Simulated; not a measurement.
Structures of equal composition on the (111)B surface of zinc-blende InP (P plane on top): 2x2 Si adatom at H3; 2x2 Si adatom at T4. The slabs share one bottom face, and each structure is named by its start. These are constructed structures in small cells; real faces may alloy, dewet or reconstruct in larger ones, and not all known structures of the face are among them. Slabs of about 14 Å with all that they carry, Fermi-Dirac smearing of 0.025 eV. Bottom of the slabs: H caps. Relaxed from the named starts with such symmetry as they have, on meshes of like density; energies extrapolated to zero smearing; no spin-orbit coupling, no U. Spin-polarised runs, if any, are marked in brackets, and their order is one that fits the cell; the others ran without spin. Where a second, spin-polarised start was run, the lower counts.

Host crystal: zinc-blende InP, with a band gap (PBE, scalar-relativistic without spin-orbit coupling).

These are PBE (plane waves to 420 eV, PAW) values and carry that method's errors.

Question: Put the candidates in order of energy per 1x1 cell, lowest first, for PBE.

Answer: 2x2 Si adatom at H3 (0.000 eV [spin, 0.5 μB a cell], no gap over 0.04 eV on the mesh), 2x2 Si adatom at T4 (0.107 eV (3 P–Si bonds formed) [spin, 0.9 μB a cell], a narrow gap of 0.09 eV by band count)
